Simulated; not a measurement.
Results of r²SCAN (plane waves, PAW) for rock-salt LaN.

Run with plane-wave cutoff 560 eV, 18×18×18 k mesh, Fermi–Dirac smearing 0.05 eV, scalar-relativistic PAW data made under PBE.

Cell (relaxed at this level):

```cif
data_LaN
_chemical_formula_sum 'La1 N1'
_space_group_name_H-M_alt 'P 1'
_space_group_IT_number 1
_cell_length_a 3.75102
_cell_length_b 3.75102
_cell_length_c 3.75102
_cell_angle_alpha 60.000
_cell_angle_beta 60.000
_cell_angle_gamma 60.000
loop_
_space_group_symop_operation_xyz
  'x, y, z'
loop_
_atom_site_label
_atom_site_type_symbol
_atom_site_fract_x
_atom_site_fract_y
_atom_site_fract_z
_atom_site_occupancy
La1 La 0.00000 0.00000 0.00000 1
N1 N 0.50000 0.50000 0.50000 1
```

Problem. Give the computed band gap, direct gap at Γ and bulk modulus B0.

Solution. 
* **band gap**: 0.20 eV (on the SCF k mesh)
* **direct gap at Γ**: 3.53 eV
* **bulk modulus B0**: 131 GPa

Note: the bulk modulus is −V dP/dV from two relaxed cells at ±2 % in volume.

Spin–orbit coupling is not included; it can close the smallest gap of 0.20 eV.

Computed values are for the static lattice.

Computing time: around 70 core-seconds (rough).

The program is a code for electronic structure.
